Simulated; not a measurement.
The parent structure is Bi2Te3 in the Bi2Te3 type structure (space group R-3m, No. 166; a = 4.3152 Å, c = 29.6191 Å (hexagonal axes)).

It is then changed as follows: cell and atoms relaxed at a pressure of 3 GPa.

Levels (PAW): PBEsol-D3(BJ) (420 eV, no SOC); r2SCAN (500 eV, scalar-relativistic without spin-orbit coupling); HSE06 (420 eV, scalar-relativistic without spin-orbit coupling).

At the geometry relaxed with PBEsol-D3(BJ), these levels gave the following band gaps, in ascending order: (a) 0.18 eV, (b) 0.25 eV, (c) 0.47 eV.

Task: Match each gap to its level.

Result: (a) PBEsol-D3(BJ); (b) r2SCAN; (c) HSE06.

Single points use the geometry relaxed with PBEsol-D3(BJ). Spin-orbit coupling, left out here, inverts the band edges of Bi2Te3 at Γ, so these gaps compare the functionals with each other and not with measurement. Load acts through the strain it causes; cell and atoms are relaxed under it. Whether these cells are dynamically stable was not tested. Bi2Te3 is a narrow-gap semiconductor, so a small gap is not in itself a sign of the functional's error.
